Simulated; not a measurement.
Point defect Ru vacancy + Zr on the Ru site in hcp Ru

Calculation: PBE, PAW (plane waves to 420 eV). Set-up: 48-site cell; 4×4×4 shifted k-points; start: the Ru site; Ru 2.66 Å away; not converged in cell size; the relaxation kept the symmetry of the starting site; relaxed from one start, so a lower configuration may exist; flagged in the runs: a host that isn't quite at rest in this cell.

Neighbours after relaxation, in Å: of the emptied site: Zr 2.40, then Ru atoms from about 2.6 on; of the Zr atom: Ru 2.65, Ru 2.65, Ru 2.68, Ru 2.68, Ru 2.78, Ru 2.78, Ru 2.81, Ru 2.88 (the shell may go on).

Formation energies E_f are those of the neutral cell. Chemical conditions: host crystal and elements as references (Δμ(Ru) = 0.00 eV, Δμ(Zr) = 0.00 eV; Zr taken from its element, since no compound that bounds it was computed at this level; only phases computed here count, gases as isolated molecules at 0 K). Reference phases: Ru: hcp Ru, Zr: hcp Zr.

The name describes the start; the neighbours show where the atoms ended.

```tsv
charge	moment (μB)	largest move off a lattice site (Å)	E_f, host crystal and elements as references (eV)
0	not spin-polarised	0.26	2.08
```

Flagged in the runs: a host that isn't quite at rest in this cell.

All states together cost around 70 core-minutes (rough).
